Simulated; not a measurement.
```yaml
crystal:
  lattice:
    - [0.00000, 2.95153, 2.95153]
    - [2.95153, 0.00000, 2.95153]
    - [2.95153, 2.95153, 0.00000]
  atoms:
    - { symbol: Pb, position: [0.00000, 0.00000, 0.00000] }
    - { symbol: S, position: [0.50000, 0.50000, 0.50000] }
```

At this level the gap is small or closed, and a narrow smearing was used. Spin-orbit coupling is not included.

List the harmonic phonon frequencies (cm⁻¹; finite displacements on a 6×6×6 mesh, DFT at the PBEsol level, k mesh 12×12×12, fermi-dirac smearing of 0.03 eV) at q = (0.000, 0.000, 0.167), (0.000, 0.333, -0.333), (0.000, 0.333, -0.500), in fractions of this cell's reciprocal vectors. At Γ leave out the LO-TO shift.


- (0.000, 0.000, 0.167): 29, 29, 51, 136, 136, 224
- (0.000, 0.333, -0.333): 50, 55, 84, 119, 176, 206
- (0.000, 0.333, -0.500): 45, 51, 70, 138, 138, 170

The PAW data sets were generated under PBE and serve the other functionals too.
